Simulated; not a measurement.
System: TlF (Pbcm, No. 57). Method: LDA (plane waves, PAW).

Run with plane-wave cutoff 500 eV, 8×8×8 k mesh, gaussian smearing 0.02 eV, scalar-relativistic PAW data made under PBE.

Cell (relaxed at this level):

```yaml
crystal:
  lattice:
    - [5.88887, 0.00000, 0.00000]
    - [0.00000, 5.27253, 0.00000]
    - [0.00000, 0.00000, 4.92212]
  atoms:
    - { symbol: Tl, position: [0.26590, 0.51590, 0.25000] }
    - { symbol: Tl, position: [0.73410, 0.48410, 0.75000] }
    - { symbol: Tl, position: [0.26590, 0.98410, 0.75000] }
    - { symbol: Tl, position: [0.73410, 0.01590, 0.25000] }
    - { symbol: F, position: [0.86020, 0.56810, 0.25000] }
    - { symbol: F, position: [0.13980, 0.43190, 0.75000] }
    - { symbol: F, position: [0.86020, 0.93190, 0.75000] }
    - { symbol: F, position: [0.13980, 0.06810, 0.25000] }
```

Q: What does this level give for the band gap?

A: 
band gap: 2.56 eV (on the SCF k mesh)

Note: the volume lies 12 % below that of the published cell.

Spin–orbit coupling is not included; with these elements it can move the gap by several tenths of an eV or more.

Computed values are for the static lattice.

Cost on a shared machine: around 11 core-minutes (rough).
